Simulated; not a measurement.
Consider TiN in the rock salt structure (space group Fm-3m, No. 225; a = 4.2476 Å; relaxed with 0.1 eV smearing). Axes: x, y, z lie along the cube axes.

(Cell as relaxed with PBE.)

Levels (PAW): PBE (420 eV, spin-orbit coupling left out); PBEsol (420 eV, without spin-orbit coupling).

Each level relaxes its own structure.

```json
[
 {"base": "volume per atom", "PBE": "9.58 Å³", "PBEsol": "9.29 Å³"},
 {"base": "lattice parameter a", "PBE": "424.8 pm", "PBEsol": "420.5 pm"},
 {"base": "band gap", "PBE": "zero", "PBEsol": "zero"}
]
```

The change: the cell is compressed by 0.97 % along z with no lateral relaxation, atoms relaxed at fixed cell.

```tsv
quantity	PBE	PBEsol
energy relative to the base (free energy F)	+1.7 meV/atom	[?]
stress (xx, yy, zz, yz, xz, xy; compression positive)	(1.2, 1.2, 5.9, 0.0, 0.0, 0.0) GPa	[?]
shortest interatomic distance	210.3 pm	[?]
```

**Question.** Given the PBE results, estimate those of PBEsol.

**Answer.** 
- energy relative to the base (free energy F), PBEsol: +1.8 meV/atom
- stress (xx, yy, zz, yz, xz, xy; compression positive), PBEsol: (1.3, 1.3, 6.6, 0.0, 0.0, 0.0) GPa
- shortest interatomic distance, PBEsol: 208.2 pm

PBE's shortest interatomic distance lies 2.1 pm above PBEsol's (1.0 %). Neither level is exact; PBEsol is the comparison here, not a measurement.

The cells carry an imposed strain or load. Stability against distortions was not tested. The base started in Pnma and relaxed to Fm-3m at this level. All final runs are without spin polarisation. An odd electron count without spin: TiN.
